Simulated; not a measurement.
# Smallest direct gap on the k points sampled of cubic perovskite BaZrO3 at several levels of theory

No measured value is used here.

| level (code) | value (eV) |
|---|---|
| LDA+SOC | 3.26 |
| PBE+SOC | 3.37 |
| PBEsol+SOC | [?] |
| r²SCAN+SOC | 3.91 |
| HSE06+SOC | 4.91 |
| r²SCAN0 | [?] |
| Hartree–Fock | 13.62 |

Task: Fill in the missing entries.

Result: 
- PBEsol+SOC, value (eV): 3.28
- r²SCAN0, value (eV): 6.13

At these levels the smallest gap is indirect and lower: LDA+SOC 3.10, PBE+SOC 3.21, PBEsol+SOC 3.13, r²SCAN+SOC 3.73, HSE06+SOC 4.69, r²SCAN0 5.86, Hartree–Fock 13.24 eV. Computed values are for a static lattice. Spin–orbit coupling is included only where a level's name says +SOC; with heavier elements it mostly lowers gaps and can invert bands.  Values are at the measured cell. Cutoffs and k meshes differ between the levels. The program's density-functional and Hartree–Fock values are scalar-relativistic unless marked +SOC, with PAW data made under PBE.
